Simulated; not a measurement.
Start of a relaxation of Ge/AlAs (001) superlattice on Ge, mixed-anion interfaces in a 1x2 pattern:

```
CELL_PARAMETERS angstrom
      4.07765     0.00000     0.00000
      0.00000     8.15530     0.00000
      0.00000     0.00000    34.35115
ATOMIC_POSITIONS crystal
  As 0.50000 0.00000 0.00000
  Ge 0.50000 0.50000 0.00000
  Ge 0.50000 0.25000 0.04185
  Ge 0.50000 0.75000 0.04185
  Ge 0.00000 0.25000 0.08370
  Ge 0.00000 0.75000 0.08370
  Ge 0.00000 0.00000 0.12556
  Ge 0.00000 0.50000 0.12556
  Ge 0.50000 0.00000 0.16741
  Ge 0.50000 0.50000 0.16741
  Ge 0.50000 0.25000 0.20926
  Ge 0.50000 0.75000 0.20926
  Ge 0.00000 0.25000 0.25111
  Ge 0.00000 0.75000 0.25111
  Ge 0.00000 0.00000 0.29296
  Ge 0.00000 0.50000 0.29296
  Ge 0.50000 0.00000 0.33482
  Ge 0.50000 0.50000 0.33482
  Ge 0.50000 0.25000 0.37667
  Ge 0.50000 0.75000 0.37667
  Ge 0.00000 0.25000 0.41852
  Ge 0.00000 0.75000 0.41852
  Ge 0.00000 0.00000 0.46037
  Ge 0.00000 0.50000 0.46037
  As 0.50000 0.00000 0.50222
  Ge 0.50000 0.50000 0.50222
  Al 0.50000 0.25000 0.54370
  Al 0.50000 0.75000 0.54370
  As 0.00000 0.25000 0.58519
  As 0.00000 0.75000 0.58519
  Al 0.00000 0.00000 0.62667
  Al 0.00000 0.50000 0.62667
  As 0.50000 0.00000 0.66815
  As 0.50000 0.50000 0.66815
  Al 0.50000 0.25000 0.70963
  Al 0.50000 0.75000 0.70963
  As 0.00000 0.25000 0.75111
  As 0.00000 0.75000 0.75111
  Al 0.00000 0.00000 0.79259
  Al 0.00000 0.50000 0.79259
  As 0.50000 0.00000 0.83407
  As 0.50000 0.50000 0.83407
  Al 0.50000 0.25000 0.87556
  Al 0.50000 0.75000 0.87556
  As 0.00000 0.25000 0.91704
  As 0.00000 0.75000 0.91704
  Al 0.00000 0.00000 0.95852
  Al 0.00000 0.50000 0.95852
```

Level of theory: PBE (plane waves to 420 eV, PAW). Spin–orbit coupling is left out. Its k-point mesh 8×4×1, Fermi–Dirac width 0.01 eV.

Held fixed: cell quantities a, b, angles; free forces relaxed under 0.025 eV/Å.

Question: What does it relax into, and how much energy is released?

Answer: The energy falls by 0.116 eV, and the end has space group Pmm2, which the start had and the run cannot lower.

```
CELL_PARAMETERS angstrom
      4.07765     0.00000     0.00000
      0.00000     8.15530     0.00000
      0.00000     0.00000    34.38089
ATOMIC_POSITIONS crystal
  As 0.50000 0.00000 0.00057
  Ge 0.50000 0.50000 0.99822
  Ge 0.50000 0.25657 0.04216
  Ge 0.50000 0.74343 0.04216
  Ge 0.00000 0.24610 0.08393
  Ge 0.00000 0.75390 0.08393
  Ge 0.00000 0.00000 0.12657
  Ge 0.00000 0.50000 0.12477
  Ge 0.50000 0.00000 0.16825
  Ge 0.50000 0.50000 0.16692
  Ge 0.50000 0.25160 0.20939
  Ge 0.50000 0.74840 0.20939
  Ge 0.00000 0.25151 0.25125
  Ge 0.00000 0.74849 0.25125
  Ge 0.00000 0.00000 0.29256
  Ge 0.00000 0.50000 0.29361
  Ge 0.50000 0.00000 0.33428
  Ge 0.50000 0.50000 0.33552
  Ge 0.50000 0.24732 0.37678
  Ge 0.50000 0.75268 0.37678
  Ge 0.00000 0.25509 0.41850
  Ge 0.00000 0.74491 0.41850
  Ge 0.00000 0.00000 0.45898
  Ge 0.00000 0.50000 0.46142
  As 0.50000 0.00000 0.50303
  Ge 0.50000 0.50000 0.50228
  Al 0.50000 0.25380 0.54387
  Al 0.50000 0.74620 0.54387
  As 0.00000 0.24657 0.58543
  As 0.00000 0.75343 0.58543
  Al 0.00000 0.00000 0.62758
  Al 0.00000 0.50000 0.62605
  As 0.50000 0.00000 0.66887
  As 0.50000 0.50000 0.66765
  Al 0.50000 0.25138 0.70960
  Al 0.50000 0.74862 0.70960
  As 0.00000 0.25143 0.75104
  As 0.00000 0.74857 0.75104
  Al 0.00000 0.00000 0.79189
  Al 0.00000 0.50000 0.79286
  As 0.50000 0.00000 0.83321
  As 0.50000 0.50000 0.83446
  Al 0.50000 0.24760 0.87517
  Al 0.50000 0.75240 0.87517
  As 0.00000 0.24924 0.91670
  As 0.00000 0.75076 0.91670
  Al 0.00000 0.00000 0.95790
  Al 0.00000 0.50000 0.95828
```
